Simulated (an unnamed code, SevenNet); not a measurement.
How the lattice constant a of Ta₂N (P-31m, No. 162; cell taken from a computed entry) moves with the method

No measured value is used here.

```json
[
 {"level (code)": "SevenNet-0", "value (Å)": "5.319"},
 {"level (code)": "LDA (unnamed code)", "value (Å)": "5.228"},
 {"level (code)": "PBE (unnamed code)", "value (Å)": "5.314"},
 {"level (code)": "PBEsol (unnamed code)", "value (Å)": "5.263"},
 {"level (code)": "r²SCAN (unnamed code)", "value (Å)": "[?]"}
]
```

Q: Complete the blanks.

A: 
- r²SCAN (unnamed code), value (Å): 5.291

Density-functional levels without +SOC have no spin–orbit coupling. SevenNet-0, LDA, PBE, PBEsol, r²SCAN: the relaxation could not lower the start's symmetry, so the cell can be a saddle point above a distorted one. Cutoffs differ between the levels. The unnamed code's density-functional and Hartree–Fock values are scalar-relativistic unless marked +SOC, with PAW data made under PBE.

Machine-learned potentials (SevenNet-0) are trained on DFT data: a solid inside that data is no test of them.
